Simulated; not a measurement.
Consider a 16-atom cell of (Mg,Ca)S started in the rock salt structure, site fractions Mg 0.875, Ca 0.125, short-range order -0.14 among the nearest mixed sites of the first mixed sublattice (0 is random, a negative value favours unlike neighbours), space group Fm-3m at the end, an ordered arrangement that its symmetry holds. Its start:

```yaml
crystal:
  lattice:
    - [0.00000, 5.29001, 5.29001]
    - [5.29001, 0.00000, 5.29001]
    - [5.29001, 5.29001, 0.00000]
  atoms:
    - { symbol: Mg, position: [0.00000, 0.00000, 0.00000] }
    - { symbol: Mg, position: [0.00000, 0.00000, 0.50000] }
    - { symbol: Mg, position: [0.00000, 0.50000, 0.00000] }
    - { symbol: Ca, position: [0.00000, 0.50000, 0.50000] }
    - { symbol: Mg, position: [0.50000, 0.00000, 0.00000] }
    - { symbol: Mg, position: [0.50000, 0.00000, 0.50000] }
    - { symbol: Mg, position: [0.50000, 0.50000, 0.00000] }
    - { symbol: Mg, position: [0.50000, 0.50000, 0.50000] }
    - { symbol: S, position: [0.25823, 0.24177, 0.24177] }
    - { symbol: S, position: [0.25823, 0.24177, 0.75823] }
    - { symbol: S, position: [0.25823, 0.75823, 0.24177] }
    - { symbol: S, position: [0.25000, 0.75000, 0.75000] }
    - { symbol: S, position: [0.75000, 0.25000, 0.25000] }
    - { symbol: S, position: [0.74177, 0.24177, 0.75823] }
    - { symbol: S, position: [0.74177, 0.75823, 0.24177] }
    - { symbol: S, position: [0.74177, 0.75823, 0.75823] }
```

Calculation: PBE (plane waves to 420 eV, PAW). No spin–orbit coupling; PBE gaps are too small against experiment. Its k-point mesh 4×4×4, Fermi–Dirac width 0.01 eV.

**Question.** Predict the alloy's volume, bond lengths and gap.

**Answer.** 
* **volume per atom**: 18.57 Å³
* **Mg–S bonds (within 1.22 times the sum of covalent radii)**: 2.637 Å on average, from 2.568 to 2.649 (42)
* **Ca–S bonds (within 1.22 times the sum of covalent radii)**: 2.728 Å on average, from 2.728 to 2.728 (6)
* **PBE gap over the mesh and listed points off it**: 2.60 eV
